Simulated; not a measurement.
The starting structures come from a database of crystals and need not be the phases stable at ambient conditions.

```
CELL_PARAMETERS angstrom
      4.84693     0.00000     0.00000
      0.00000     4.98540     0.00000
      0.00000     0.00000     7.08994
ATOMIC_POSITIONS crystal
  Al 0.74785 0.96949 0.39040
  Al 0.25215 0.03051 0.60960
  Al 0.75215 0.46949 0.10960
  Al 0.24785 0.53051 0.89040
  Al 0.75215 0.03051 0.89040
  Al 0.24785 0.96949 0.10960
  Al 0.74785 0.53051 0.60960
  Al 0.25215 0.46949 0.39040
  O  0.89298 0.89802 0.65400
  O  0.10702 0.10198 0.34600
  O  0.60702 0.39802 0.84600
  O  0.39298 0.60198 0.15400
  O  0.60702 0.10198 0.15400
  O  0.39298 0.89802 0.84600
  O  0.89298 0.60198 0.34600
  O  0.10702 0.39802 0.65400
  O  0.95060 0.75000 0.00000
  O  0.04940 0.25000 0.00000
  O  0.54940 0.25000 0.50000
  O  0.45060 0.75000 0.50000
```

Space group of this cell: Pbcn. The cell is taken as given; by r2SCAN its mean pressure is -7.3 GPa.

Level of theory: r2SCAN (plane waves, PAW).

The current runs along the normal of the first two printed vectors; no spin-orbit coupling. Scaled by the factor s: all lengths (ions clamped). The meshes follow the cell: 6×6×6 and 6×6 across at s = 0.98, 6×6×4 and 6×6 across at s = 1.00, 6×6×4 and 6×6 across at s = 1.02.

| s | mean pressure (GPa) | slowest mid-gap decay constant κ (1/Å) |
|---|---|---|
| 0.98 | 8.6 | ? |
| 1.00 | -7.3 | 0.377 |
| 1.02 | -19.5 | 0.346 |

Take the slope of the slowest mid-gap decay constant κ against ln s from the two given rows, extrapolate to s = 0.98, and say what the run there gives.

Slope = (0.346 − 0.377) / ln 1.02 = -1.57 1/Å. The line gives 0.377 + (-1.57) × ln 0.98 = 0.409 1/Å. The run gives 0.410 1/Å, very close to the line.
